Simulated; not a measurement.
## Antifluorite Be2C

Calculation: r²SCAN (PAW).

Settings: plane-wave cutoff 600 eV, 16×16×16 k mesh, finite displacements, scalar-relativistic PAW data made under PBE.

Cell: measured lattice: a = 4.3400 Å, b = 4.3400 Å, c = 4.3400 Å, α = 90.00°, β = 90.00°, γ = 90.00°.

For antifluorite Be2C, the electronic dielectric constant ε∞ is 6.60 and the dielectric constant ε0 (ions relaxed) is 14.9.

Note: the cell isn't this level's own, so it is under some stress, which shifts stiffness and frequencies.

The program is a first-principles code.
